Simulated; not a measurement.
The reference is CdGa₂Se₄ (space group I-4, No. 82; a = 5.7263 Å, c = 10.7810 Å). Axes: x, y, z lie along a, b, c of the conventional cell.

The values are results of DFT with PBEsol, PAW potentials and a 420 eV plane-wave cutoff, no SOC, not measurements.

Perturbation: every lattice vector is stretched by 3.00 %; the atoms relax in the strained cell.

**Question.** Predict the stress tensor and what it implies for the stiffness.

**Answer.** Stress of the strained cell less that of the base (GPa, compression positive):
```
  -2.58    0.00    0.00
   0.00   -2.58    0.00
   0.00    0.00   -2.79
```

Then B = −ΔP/(ΔV/V₀) with ΔV/V₀ = 0.0927 gives secant stiffness values (nonlinear terms included at this strain): B (at held cell shape, above the free-shape value) ≈ 29 GPa.

As a check, the harmonic strain energy −½ V₀ Δσ:ε is 19 meV/atom; the computed energy rise is 21 meV/atom.

Whether these cells are dynamically stable was not tested.
